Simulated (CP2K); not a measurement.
Input and output of a relaxation of cell and atoms for CsCaBr3 (Pm-3m, 5 atoms in the cell) (CP2K).

Level of theory: PBEsol, GPW, DZVP-MOLOPT-SR-GTH basis, GTH-PBE potentials (GTH_POTENTIALS) run with CP2K.

```yaml
crystal:
  lattice:
    - [5.58365, 0.00000, 0.00000]
    - [0.00000, 5.58365, 0.00000]
    - [0.00000, 0.00000, 5.58365]
  atoms:
    - { symbol: Cs, position: [0.00000, 0.00000, 0.00000] }
    - { symbol: Ca, position: [0.50000, 0.50000, 0.50000] }
    - { symbol: Br, position: [0.50000, 0.00000, 0.50000] }
    - { symbol: Br, position: [0.00000, 0.50000, 0.50000] }
    - { symbol: Br, position: [0.50000, 0.50000, 0.00000] }
```

Reference input (self-consistent single point, DFT PBEsol, GPW, DZVP-MOLOPT-SR-GTH basis, GTH-PBE potentials (GTH_POTENTIALS)): CUTOFF = 500 Ry; REL_CUTOFF = 50 Ry; KPOINTS/SCHEME = MONKHORST-PACK 3 3 3; XC_FUNCTIONAL = PBE:PBESOL; Cs/BASIS_SET = DZVP-MOLOPT-SR-GTH-q9; Cs/POTENTIAL = GTH-PBE-q9; Ca/BASIS_SET = DZVP-MOLOPT-SR-GTH-q10; Ca/POTENTIAL = GTH-PBE-q10; Br/BASIS_SET = DZVP-MOLOPT-SR-GTH-q7; Br/POTENTIAL = GTH-PBE-q7; METHOD = GPW; EPS_DEFAULT = 1e-10. This run's input differs from it in these lines:

```diff
@@ -2,3 +2,3 @@
   PROJECT bulk
-  RUN_TYPE ENERGY_FORCE
+  RUN_TYPE CELL_OPT
   PRINT_LEVEL MEDIUM
@@ -14,2 +14,3 @@
       EPS_DEFAULT 1E-10
+      EXTRAPOLATION USE_GUESS
     &END QS
@@ -22,3 +23,3 @@
       SCF_GUESS ATOMIC
-      EPS_SCF 1E-6
+      EPS_SCF 1E-7
       MAX_SCF 100
@@ -93,2 +94,20 @@
 &END FORCE_EVAL
+&MOTION
+  &CELL_OPT
+    OPTIMIZER BFGS
+    MAX_ITER 60
+    MAX_FORCE 4E-4
+    RMS_FORCE 3E-4
+    EXTERNAL_PRESSURE [GPa] 0
+    PRESSURE_TOLERANCE [bar] 200
+  &END CELL_OPT
+  &PRINT
+    &CELL ON
+    &END CELL
+    &RESTART OFF
+    &END RESTART
+    &RESTART_HISTORY OFF
+    &END RESTART_HISTORY
+  &END PRINT
+&END MOTION
```

Log, with long lists cut:

```
 SCF WAVEFUNCTION OPTIMIZATION

  Step     Update method      Time    Convergence         Total energy    Change
     1 NoMix/Diag. 0.20E+00      -     2.02494574       -97.4416967896 -9.74E+01
     2 Broy./Diag. 0.20E+00      -     0.00677636       -96.6815982448  7.60E-01
     3 Broy./Diag. 0.20E+00      -     0.05193961       -96.9525123215 -2.71E-01
     4 Broy./Diag. 0.20E+00      -     0.00794915       -97.2508468876 -2.98E-01
     5 Broy./Diag. 0.20E+00      -     0.01839796       -97.2845674614 -3.37E-02
     6 Broy./Diag. 0.20E+00      -     0.00703708       -97.2585510374  2.60E-02
   [... 13 lines left out ...]
    20 Broy./Diag. 0.20E+00      -     0.00000034       -97.2305989234  5.67E-06
    21 Broy./Diag. 0.20E+00      -     0.00000121       -97.2305940960  4.83E-06
    22 Broy./Diag. 0.20E+00      -     0.00000017       -97.2305926364  1.46E-06
    23 Broy./Diag. 0.20E+00      -     0.00000009       -97.2305924151  2.21E-07
  *** SCF run converged in    23 steps ***

  Overlap energy of the core charge distribution:               0.00000000000001
  Self energy of the core charge distribution:               -197.58208543833990
  Core Hamiltonian energy:                                     43.82325663442965
  Hartree energy:                                              72.60340679555445
  Exchange-correlation energy:                                -16.07517040670027

  Total energy:                                               -97.23059241505608

                     Mulliken Population Analysis

 #  Atom  Element  Kind  Atomic population                           Net charge
       1     Cs       1          8.071641                              0.928359
       2     Ca       2          9.609200                              0.390800
   [... lines left out ...]
  Total energy:                                               -97.23064796012612
 OPT| Pressure deviation [bar]                                  11113.6280903631
 OPT| Pressure tolerance [bar]                                    200.0000000000
 OPT| Pressure is converged                                                   NO
  Total energy:                                               -97.23162185770758
 OPT| Pressure deviation [bar]                                      0.4252653325
 OPT| Pressure tolerance [bar]                                    200.0000000000
 OPT| Pressure is converged                                                  YES
 ***                    GEOMETRY OPTIMIZATION COMPLETED                      ***
  Total energy:                                               -97.23162185770758
   [... lines left out ...]
       3     Br       3          7.456948                             -0.456948
       4     Br       3          7.456948                             -0.456948
       5     Br       3          7.456948                             -0.456948
 # Total charge                             40.000000                 -0.000000

 ENERGY| Total FORCE_EVAL ( QS ) energy [hartree]            -97.231621857707580
```

The run converged. 

Summary of the result:
```
Quantity                                                                                                                Result
------------------------------------------------  ----------------------------------------------------------------------------
Free energy E − TS                                                                                               -2645.8072 eV
Top of the valence band (on the code's own zero)                                                                       1.03 eV
Gap on the k-point mesh                                                                                                4.51 eV
Pressure                                                                                                              0.00 GPa
Final cell                                        a = 5.6698 Å, b = 5.6698 Å, c = 5.6698 Å, α = 90.00°, β = 90.00°, γ = 90.00°
Final volume per atom                                                                                                 36.45 Å³
Relaxation steps                                                                                                             6
```

The starting cell comes from a database of computed structures (which also holds hypothetical and non-ambient phases and stackings), without a prior relaxation at this level. Its lattice was rescaled by a random factor within 2.5 % of one. Values carry the incompleteness of an atom-centred basis. The potentials were made for another functional than the one used.

Cost on one core of a shared machine: roughly 3 min.
